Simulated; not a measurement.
```
CELL_PARAMETERS angstrom
      4.67950     0.00000     0.00000
     -2.33975     4.05256     0.00000
      0.00000     0.00000     7.70039
ATOMIC_POSITIONS crystal
  In 0.00000 0.00000 0.00038
  Sb 0.00000 0.00000 0.37462
  In 0.66667 0.33333 0.50038
  Sb 0.66667 0.33333 0.87462
```

Methods: PBE (plane waves to 420 eV, PAW); HSE06 (plane waves to 420 eV, PAW). Geometries and values that name no level are of the first. Spin–orbit coupling is left out; with elements this heavy it can move edges by tenths of an eV. Its k-point mesh 12×12×6, Fermi–Dirac width 0.01 eV. HSE06 ran on meshes of its own (6×6×3); its edges and gaps are taken over the mesh and over extra points off it, mostly where PBE has its edges.

### Question
Which polytype is this, and how does it compare with the cubic form?

### Answer
InSb 2H (hh), stacking AC, hexagonality 100 %, space group P6_3mc (a stacking that need not occur in nature); +10.8 meV/atom against 3C, layer spacing over a = 0.8228 (ideal 0.8165), HSE06 gap 0.05 eV.
